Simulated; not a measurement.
Start of a relaxation of rock salt PbSe, (001) cell, strained to PbTe -3.0% (held in plane at the lattice of PbTe strained by -3 %):

```yaml
crystal:
  lattice:
    - [4.50593, 0.00000, 0.00000]
    - [0.00000, 4.50593, 0.00000]
    - [0.00000, 0.00000, 6.11085]
  atoms:
    - { symbol: Pb, position: [0.00000, 0.00000, 0.00000] }
    - { symbol: Se, position: [0.50000, 0.50000, 0.00000] }
    - { symbol: Pb, position: [0.50000, 0.50000, 0.50000] }
    - { symbol: Se, position: [0.00000, 0.00000, 0.50000] }
```

Computed with PBE (plane waves to 420 eV, PAW). Spin–orbit coupling is left out. Its k-point mesh 7×7×5, Fermi–Dirac width 0.01 eV.

Held fixed: cell quantities a, b, angles; free forces relaxed under 0.01 eV/Å.

What does it relax into, and how much energy is released?

The energy falls by 0.006 eV, and the end has space group I4/mmm, which the start had and the run cannot lower.

```yaml
crystal:
  lattice:
    - [4.50593, 0.00000, 0.00000]
    - [0.00000, 4.50593, 0.00000]
    - [0.00000, 0.00000, 6.18033]
  atoms:
    - { symbol: Pb, position: [0.00000, 0.00000, 0.00000] }
    - { symbol: Se, position: [0.50000, 0.50000, 0.00000] }
    - { symbol: Pb, position: [0.50000, 0.50000, 0.50000] }
    - { symbol: Se, position: [0.00000, 0.00000, 0.50000] }
```
